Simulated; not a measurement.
Results of LDA (plane waves, PAW) for L1₂ (Cu3Au-type) Pt3Co.

Settings: plane-wave cutoff 520 eV, 14×14×14 k mesh, Fermi–Dirac smearing 0.05 eV, spin-polarised with parallel moments, scalar-relativistic PAW data made under PBE.

Computed points:

```csv
V (Å³/atom),E − E_lowest (meV/atom),P (GPa)
12.907,50.48,20.95
13.182,21.46,13.08
13.456,5.13,6.13
13.731,0.00,-0.01
14.006,4.76,-5.42
14.280,18.23,-10.20
14.555,39.39,-14.40
```

**Question.** Estimate the bulk modulus from the pressures at 13.456 and 14.006 Å³/atom, and compare it with a fit to all energies.

**Answer.** B = −V dP/dV. Between V = 13.456 and 14.006 Å³/atom, dP/dV = (-5.42 − (6.13))/(14.006 − 13.456) = -21.0 GPa per Å³/atom; at the midpoint 13.731 Å³/atom this gives B ≈ 288 GPa. The third-order Birch–Murnaghan fit gives V0 = 13.730 Å³/atom, B0 = 288 GPa, B′ = 5.3, which lies within 1 % of that estimate.

Spin–orbit coupling is not included.

Computing time: roughly 9 core-minutes.

The program is a code for electronic structure.
